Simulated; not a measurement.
**What O → S does to ZrO2**

Base system: ZrO$_{2}$ in the fluorite structure (space group Fm-3m, No. 225; a = 5.116 Å).

Modification: full substitution O → S, then cell and atoms are relaxed.

Computed with Kohn–Sham DFT with the PBE functional, run with PAW and 420 eV plane waves, no spin-orbit coupling, earlier PAW set. Γ-centred 13×13×13 mesh, Fermi–Dirac width 0.05 eV, for the changed cell.

The density falls by 1.91 g/cm³ to 4.20 g/cm³ and the lattice parameter a rises by 1.147 Å to 6.263 Å. The shortest interatomic distance goes up by 0.497 Å (2.215 Å → 2.712 Å) and the band gap becomes zero (base: 3.32 eV).

Stability against distortions was not tested. As relaxed here, ZrS2 is a hypothetical phase, not in the database extracts checked. All final runs are without spin polarisation. This is not the structure that ZrO2 has at room temperature and ambient pressure. A zero or small gap of ZrS2 can be the functional's error rather than a property of the material.
